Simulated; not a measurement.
InSb (F-43m) (unnamed code without spin-orbit coupling). The PBEsol cell:

```
InSb
1.0
    0.00000     3.26017     3.26017
    3.26017     0.00000     3.26017
    3.26017     3.26017     0.00000
In Sb
1 1
Direct
  0.00000   0.00000   0.00000
  0.25000   0.25000   0.25000
```

Problem. PBEsol resolves no band gap in this cell, nor does PBE in its own, larger relaxed cell. What does HSE06 give in the PBEsol cell?

Solution. HSE06: band gap 0.37 eV (cell relaxed with PBEsol). If the better level is right, the cheaper fails in kind, and carrier masses and densities can't be taken from it.

The comparison is between levels of theory, not with measurement. Without spin-orbit coupling the gaps of crystals with these elements can be far off.
